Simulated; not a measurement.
The complex Ga vacancy + O vacancy in beta Ga2O3 (the Ga(2) site; O(2) 1.97 Å away) and its isolated parts, with the Fermi level 1.00 eV above the valence-band maximum, each in its stable bound charge state.

Calculation: PBE, PAW (plane waves to 420 eV). Details: 120-site cell; 2×2×2 shifted k-points; host gap 2.01 eV; charged states image-corrected; not converged in cell size; flagged in the runs: for some of the defects a host whose relaxation on this sampling wasn't shown to rest.

| defect | charge | E_f, elements as references (eV) |
|---|---|---|
| Ga vacancy [the Ga(1) site] | −2 | 8.48 |
| O vacancy [the O(3) site] | +2 | 2.65 |
| Ga vacancy + O vacancy [started at the Ga(2) site; O(2) 1.97 Å away] | −1 | 8.33 |

Binding energy, the parts less the complex: 8.48 + 2.65 − (8.33) = 2.80 eV, bound. The charge changes by −1 on pairing, so the value moves with the Fermi level.
